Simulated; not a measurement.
Take Pd in the fcc (Cu type) structure (space group Fm-3m, No. 225; relaxed with 0.1 eV smearing) as the base.

```
CELL_PARAMETERS angstrom
      0.00000     1.97275     1.97275
      1.97275     0.00000     1.97275
      1.97275     1.97275     0.00000
ATOMIC_POSITIONS crystal
  Pd 0.00000 0.00000 0.00000
```

Cartesian axes are those of the cell as printed.

Computed with Kohn–Sham DFT with the PBE functional, run with PAW and 420 eV plane waves, no SOC.

Modification: the cell is compressed by 2.78 % along x with no lateral relaxation; the atoms relax in the strained cell.

Task: Estimate the effect on the stress.

Result: The stress (xx, yy, zz, yz, xz, xy; compression positive) is (6.1, 4.6, 4.6, 0.0, 0.0, 0.0) GPa.

Task: Estimate the effect on the energy relative to the base.

Result: The energy grows by 7.9 meV/atom.

Whether these cells are dynamically stable was not tested. All final runs are without spin polarisation.
